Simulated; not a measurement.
Worked example: zone-centre phonon calculation of SrHI (P4/nmm, 6 atoms in the cell).

Level of theory: LDA (PW92), default PAW files made with PBE (plane waves).

```yaml
crystal:
  lattice:
    - [4.30244, 0.00000, 0.00000]
    - [0.00000, 4.30244, 0.00000]
    - [0.00000, 0.00000, 9.12510]
  atoms:
    - { symbol: Sr, position: [0.00000, 0.50000, 0.14468] }
    - { symbol: Sr, position: [0.50000, 0.00000, 0.85532] }
    - { symbol: H, position: [0.50000, 0.50000, 0.00000] }
    - { symbol: H, position: [0.00000, 0.00000, 0.00000] }
    - { symbol: I, position: [0.00000, 0.50000, 0.68477] }
    - { symbol: I, position: [0.50000, 0.00000, 0.31523] }
```

Reference input (self-consistent single point, DFT, LDA (PW92), plane waves, default PAW files made with PBE): basis.ecutwfc = 420 eV; kpoints.mp_grid.grid = 6 6 3; hamiltonian.xc = lda; hamiltonian.pseudopotentials = {kind: paw} (the program's default PAW files); scf.occupations.method = fixed. This run's input differs from it in these lines:

```diff
@@ -22,6 +22,7 @@
   occupations: { method: fixed }
-output:
-  forces: true
-  eigenvalues: true
-  stress: true
+  convergence: { dr2_threshold: 1.0e-07 eV }
+phonons:
+  method: dfpt
+  dielectric: true
+  rigid_motions: translations
```

Log, with long lists cut:

```
SCF iter   1: F=—  HF=-21638.855680 eV  |F-HF|=—  |Δ(HF+E_count)|=         —  Δρ=6.89e-3  dr2=5.98e-2  ethr=1.77e-3  ⟨swp⟩=6.8  Hψ=5731  notcnv=0  defer=146
all-band conjugate gradients solve this SCF's bands
preconditioner: auto → Resta (q_TF=auto, 2.270 Å⁻¹)
SCF iter   2: F=—  HF=-21638.840982 eV  |F-HF|=—  |Δ(HF+E_count)|=   1.47e-2  Δρ=3.08e-3  dr2=1.15e-2  ethr=1.07e-4  ⟨swp⟩=3.1  Hψ=2477  notcnv=0  defer=158
   [... lines left out ...]
SCF iter   4: F=—  HF=-21638.838247 eV  |F-HF|=—  |Δ(HF+E_count)|=   2.63e-5  Δρ=1.28e-4  dr2=4.48e-5  ethr=4.97e-7  ⟨swp⟩=2.6  Hψ=2288  notcnv=0  defer=160
SCF iter   5: F=—  HF=-21638.838246 eV  |F-HF|=—  |Δ(HF+E_count)|=   8.02e-7  Δρ=2.38e-5  dr2=9.41e-7  ethr=8.00e-8  ⟨swp⟩=3.0  Hψ=2428  notcnv=0  defer=159
SCF iter   6: F=—  HF=-21638.838247 eV  |F-HF|=—  |Δ(HF+E_count)|=   5.57e-7  Δρ=6.71e-6  dr2=1.02e-7  ethr=1.79e-10  ⟨swp⟩=23.5  Hψ=14991  notcnv=0
SCF iter   7: F=-21638.838247 eV  HF=-21638.838247 eV  |F-HF|=9.82e-10  |Δ(HF+E_count)|=   6.59e-8  Δρ=1.66e-6  dr2=5.70e-9  ethr=1.79e-10  ⟨swp⟩=9.1  Hψ=8830  notcnv=0
SCF 1 converged in 7 iterations: F = -21638.838247 eV  dr2 = 5.70e-9
DFPT response loops at Γ: preconditioner auto → Resta (q_TF=auto, 2.270 Å⁻¹)  ε∞=4.2 (no band partly filled) …
── the response to a field inside a basis, on 6×6×4 k-points: an SCF that follows is theirs, and a resumed run solves both again ──
Crystal: 6 atoms, lattice volume = 168.915 Å³
Bands: 29, of which v1, the nominal top of the filled ones, is band 28 counted from 1 (27 counted from 0)
k-points: 12 of 144
Initial density: handed on by an earlier stage of this run
Initial wavefunctions: pseudopotential atomic-orbital guess (no wavefunctions were taken with the density)
Eigensolver: Dense (12 Hₖ)
   [... lines left out ...]
Free energy (F): -21638.838247 eV
Fermi energy:    4.439909 eV
   [... lines left out ...]
         47.63      2             0.0000
         47.90      1             0.0000
         81.16      1             1.8977
   [... 9 lines left out ...]
  optical modes at Γ + LO–TO along q̂ = [0.0000, 0.0000, 1.0000]:
      ω (cm⁻¹)  modes    IR ((D/Å)²/amu)
         47.63      2             0.0000
         47.90      1             0.0000
         81.16      2             3.7955
   [... 7 lines left out ...]
```

The first SCF converged in 7 iterations; with the second one, on the 6×6×4 k-points of the field response, the run took 10 in all.

Summary of the result:
Free energy E − TS (on the zero of these files): -21638.8382 eV
Top of the valence band (on the code's own zero): 4.44 eV
Gap on the k-point mesh: 3.37 eV
Zone-centre frequencies (cm⁻¹; negative means imaginary): 0, 0, 0, 48, 48, 48, 81, 81, 82, 109, 109, 127, 705, 705, 758, 799, 799, 856
ε∞ at this k-point mesh, which may be far from converged in small-gap cells (xx, yy, zz): 4.18, 4.18, 3.93
Born charges at this mesh (mean of the diagonal, e): Sr 2.18, Sr 2.18, H -0.97, H -0.97, I -1.21, I -1.21

The starting cell comes from a database of computed structures (which also holds hypothetical and non-ambient phases and stackings), without a prior relaxation at this level. Its lattice was rescaled by up to half a per cent. Spin-orbit coupling is off. The frequencies listed for the zone centre hold no LO-TO term.

Cost on one core of a shared machine: roughly 4 min.

Keys are those of the program.
